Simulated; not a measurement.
Cs2AgBiBr6: pressure series

The reference is Cs2AgBiBr6 (space group Fm-3m, No. 225; a = 11.1874 Å).

Cell and atoms are relaxed at each pressure.

Computed with PBEsol (PAW; 420 eV plane waves; no spin-orbit coupling).

```csv
pressure (GPa),volume per atom (Å³/atom)
-2,38.760
-1,36.526
0,35.005
0.3,34.618
0.7,34.152
1.5,33.325
3,32.053
5,?
7.5,29.376
```

**Question.** Fit the third-order Birch–Murnaghan form P(V) = (3B₀/2)[(V₀/V)^(7/3) − (V₀/V)^(5/3)]·[1 + (3/4)(B₀′ − 4)((V₀/V)^(2/3) − 1)] (squares taken in P) to the rows shown and predict the withheld row.

**Answer.** Least squares on the printed values gives V₀ = 35.018 Å³/atom, B₀ = 26.3 GPa, B₀′ = 5.5; this predicts 30.688 Å³/atom, and the run gives 30.699 Å³/atom, 0.011 higher.

Load acts through the strain it causes; cell and atoms are relaxed under it. Whether these cells are dynamically stable was not tested. No other phases were tried under pressure.
